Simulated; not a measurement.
NH2 on the 1x1 (111) surface of rock-salt TiN (cut with top plane Ti), one in a 2x2 cell, energies for each (31.2 Å²). Energies are against NH3(g) − ½ H2(g), without zero-point or thermal terms; each row is named by its start.

Host crystal: rock-salt TiN, a metal or without a clear band gap (PBE).

Method: PBE (plane waves to 420 eV, PAW).

Slab: 31 atoms, 7.2 Å thick at the start under the adsorbate (thin: gaps and levels are the slab's own); k 5x5x1, smearing 0.1 eV, dipole-corrected; 12 atoms held, the rest relaxed; each run with such symmetry as its start has; spin only in the run started at top Ti (the other three are unpolarised), no spin-orbit, no U, no dispersion correction.

A negative adsorption energy means that the adsorbate is more stable on the surface than in its reference. Starts that drift may end in the same place: the top Ti start ends in the hollow over N, the bridge start in the hollow over Ti. The top Ti row lies below the over-N row because it alone is spin-polarised, with its net moment mostly on the held Ti layer at the slab's bottom face, so its energy can't be ranked against the others. Among the unpolarised runs the hollow over Ti is the more stable site. Heights count from the host atoms within 0.3 Å of the top one.

```json
[
 {"starting site": "top Ti", "E_ads (eV)": "-1.61", "height (Å)": "1.49", "nearest host atom (Å)": "Ti 2.17", "bonded to": "3 Ti", "Δ work function (eV)": "-1.14", "lateral drift (Å)": "1.6", "moment (μB)": "1.1"},
 {"starting site": "over N at depth 1.1 Å", "E_ads (eV)": "-1.53", "height (Å)": "1.49", "nearest host atom (Å)": "Ti 2.17", "bonded to": "3 Ti", "Δ work function (eV)": "-1.12", "lateral drift (Å)": "0.1", "moment (μB)": "–"},
 {"starting site": "hollow Ti-Ti-Ti over Ti at depth 2.3 Å", "E_ads (eV)": "-1.58", "height (Å)": "1.47", "nearest host atom (Å)": "Ti 2.17", "bonded to": "3 Ti", "Δ work function (eV)": "-1.14", "lateral drift (Å)": "0.1", "moment (μB)": "–"},
 {"starting site": "bridge Ti-Ti (span 3.0 Å)", "E_ads (eV)": "-1.58", "height (Å)": "1.46", "nearest host atom (Å)": "Ti 2.17", "bonded to": "3 Ti", "Δ work function (eV)": "-1.14", "lateral drift (Å)": "0.8", "moment (μB)": "–"}
]
```
